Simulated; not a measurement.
Take BN in the zinc blende structure (space group F-43m, No. 216; a = 3.6057 Å) as the base. Axes: x, y, z lie along the cube axes.

One thing is altered: biaxial strain +1.25 %, plane normal [111], relaxed out of plane (Cartesian); in-plane vectors clamped, the third vector and the atoms free.

Method: DFT with PBEsol, PAW potentials and a 420 eV plane-wave cutoff, scalar-relativistic without spin-orbit coupling.

**Question.** Give the band edges at the high-symmetry points of the new zone, measured from its valence-band maximum.

**Answer.** 
```tsv
point	valence edge (eV)	conduction edge (eV)
Γ	0.00	8.53
T	-2.08	9.59
H₂	-6.52	9.32
H₀	-6.52	9.32
L	-1.93	9.89
S₀	-4.03	6.74
S₂	-4.03	6.74
F	-4.82	4.22
```

The gap is 4.22 eV, indirect, Γ → F.

No phonon test of stability was made. Labels are those of the standard path for the cell's own space group.
